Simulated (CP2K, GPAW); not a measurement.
A GPAW input for a self-consistent single point of NaCuO2 (C2/m, 4 atoms in the cell) (DFT PBEsol, plane waves, GPAW PAW datasets PBEsol (made by gpaw-setup)):

```python
from ase import Atoms
from ase.units import GPa
from gpaw import GPAW

atoms = Atoms(['Na', 'Cu', 'O', 'O'],
              cell=[[3.156523, -1.360640, 0.000000],
                    [3.156523, 1.360640, 0.000000],
                    [-3.049760, 0.000000, 5.187936]],
              scaled_positions=[[0.000000, 0.000000, 0.500000],
                                [0.000000, 0.000000, 0.000000],
                                [0.569040, 0.569040, 0.228040],
                                [0.430960, 0.430960, 0.771960]],
              pbc=True)

calc = GPAW(mode={'name': 'pw', 'ecut': 950},
            xc='PBEsol',
            kpts=(11, 11, 5),
            occupations={'name': 'fermi-dirac', 'width': 0.01},
            nbands=-6,
            convergence={'density': 1e-05, 'energy': 1e-05, 'bands': -4},
            symmetry={'symmorphic': False, 'tolerance': 0.0005},
            maxiter=100,
            txt='-')

atoms.calc = calc

energy = atoms.get_potential_energy()
print('Energy (eV):', round(energy, 6))
forces = atoms.get_forces()
print('Forces (eV/Ang):')
print(forces.round(5))
stress = atoms.get_stress()
print('Stress (GPa, Voigt):', (stress / GPa).round(4))
```

### Question
Write the same calculation as an input for CP2K.

### Answer
One input that does it (others would too):

```
&GLOBAL
  PROJECT scf
  RUN_TYPE ENERGY_FORCE
  PRINT_LEVEL LOW
&END GLOBAL
&FORCE_EVAL
  METHOD Quickstep
  STRESS_TENSOR ANALYTICAL
  &DFT
    BASIS_SET_FILE_NAME BASIS_MOLOPT
    POTENTIAL_FILE_NAME GTH_POTENTIALS
    &QS
      METHOD GPW
      EPS_DEFAULT 1E-10
    &END QS
    &MGRID
      CUTOFF 950
      REL_CUTOFF 50
      NGRIDS 5
    &END MGRID
    &SCF
      SCF_GUESS ATOMIC
      EPS_SCF 1E-7
      MAX_SCF 100
      ADDED_MOS 6
      &DIAGONALIZATION
        ALGORITHM STANDARD
      &END DIAGONALIZATION
      &MIXING
        METHOD BROYDEN_MIXING
        ALPHA 0.2
        NBUFFER 12
        BETA 1
      &END MIXING
      &SMEAR ON
        METHOD FERMI_DIRAC
        ELECTRONIC_TEMPERATURE [K] 116.05
      &END SMEAR
    &END SCF
    &KPOINTS
      SCHEME MONKHORST-PACK 11 11 5
    &END KPOINTS
    &XC
      &XC_FUNCTIONAL
        &PBE
          PARAMETRIZATION PBESOL
        &END PBE
      &END XC_FUNCTIONAL
    &END XC
    &PRINT
      &MO
        EIGENVALUES T
        OCCUPATION_NUMBERS T
        NDIGITS 8
        FILENAME mo
        &EACH
          QS_SCF 0
        &END EACH
        ADD_LAST NUMERIC
      &END MO
      &MULLIKEN OFF
      &END MULLIKEN
    &END PRINT
  &END DFT
  &SUBSYS
    &CELL
      A 3.43729200 0.00000000 0.00000000
      B 2.36008300 2.49899700 0.00000000
      C -2.80064600 -1.20723700 5.18793600
      PERIODIC XYZ
    &END CELL
    &COORD
      Na      -1.40032300    -0.60361850     2.59396800
      Cu       0.00000000     0.00000000     0.00000000
      O        2.66027896     1.14673093     1.18305693
      O        0.33645004     0.14502907     4.00487907
    &END COORD
    &KIND Na
      BASIS_SET DZVP-MOLOPT-SR-GTH-q9
      POTENTIAL GTH-PBE-q9
    &END KIND
    &KIND Cu
      BASIS_SET DZVP-MOLOPT-SR-GTH-q11
      POTENTIAL GTH-PBE-q11
    &END KIND
    &KIND O
      BASIS_SET DZVP-MOLOPT-SR-GTH-q6
      POTENTIAL GTH-PBE-q6
    &END KIND
  &END SUBSYS
  &PRINT
    &FORCES ON
    &END FORCES
    &STRESS_TENSOR ON
    &END STRESS_TENSOR
  &END PRINT
&END FORCE_EVAL
```

Basis settings and potentials, where a program has them, do not carry over. This input uses DFT PBEsol, GPW, DZVP-MOLOPT-SR-GTH basis, GTH-PBE potentials (GTH_POTENTIALS).

The starting cell comes from a database of computed structures (which also holds hypothetical and non-ambient phases and stackings), without a prior relaxation at this level. Its lattice was rescaled by a random factor within 2.5 % of one.
